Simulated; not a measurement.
Response to strain in Sc

The parent structure is Sc in the hcp (Mg type) structure (space group P6_3/mmc, No. 194; a = 3.318 Å, c = 5.186 Å; relaxed with 0.1 eV smearing). Axes: x lies along a and z along c of the hexagonal cell.

Strains are applied to the cell and any free atomic positions relax; under biaxial strain the out-of-plane vector relaxes too.

The values are results of PBE (PAW, spin-orbit coupling left out), not measurements.

Candidates:
(a) biaxial strain +0.50 %, plane normal [001], relaxed out of plane
(b) biaxial strain −1.50 %, plane normal [001], relaxed out of plane
(c) biaxial strain +1.00 %, plane normal [001], relaxed out of plane
(d) biaxial strain +2.00 %, plane normal [001], relaxed out of plane

Notes on the quantities. in-plane stress: mean in-plane stress (compression positive).

Task: Estimate the in-plane stress of each in GPa, and list them from the lowest.

Result: (d) biaxial strain +2.00 %, plane normal [001], relaxed out of plane (-2.2 GPa), (c) biaxial strain +1.00 %, plane normal [001], relaxed out of plane (-1.2 GPa), (a) biaxial strain +0.50 %, plane normal [001], relaxed out of plane (-0.6 GPa), (b) biaxial strain −1.50 %, plane normal [001], relaxed out of plane (+1.9 GPa)

No phonon test of stability was made. All final runs are without spin polarisation.
